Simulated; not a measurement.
GeS2 (I-42d, No. 122, 6 atoms in the cell; start mp-7582) was calculated with HSE06 (plane waves, PAW).

Numerical settings: plane-wave cutoff 460 eV, 6×6×6 k mesh, Fermi–Dirac smearing 0.01 eV, scalar-relativistic PAW data made under PBE.

Cell (relaxed at this level):

GeS2 is taken in the tetragonal space group I-42d (No. 122), Pearson symbol tI12. Conventional cell: a = 5.7288 Å, b = 5.7288 Å, c = 9.0161 Å, α = 90.00°, β = 90.00°, γ = 90.00°. Ge on 4a has 4 S at 2.225 Å (tetrahedral). S on 8d sees 2 Ge at 2.225 Å (bent). (Neighbours: up to the widest gap in distance over summed covalent radii, below 1.35, at either atom.)
(The calculation used a cell of 6 atoms; values per cell refer to that cell.)

Task: Predict the band gap and smallest direct gap on the k points sampled.

Result: 
band gap: 3.78 eV (indirect)
smallest direct gap on the k points sampled: 3.89 eV

Note: the relaxation could not lower the start's symmetry, so the cell can be a saddle point above a distorted one.

Spin–orbit coupling is not included.

The computed numbers hold no vibrational or temperature effects.

Computing time: about 30 core-minutes (a rough figure).

A start named mp-… is a Materials Project structure, which need not be a measured phase.

The program is a code for electronic structure.
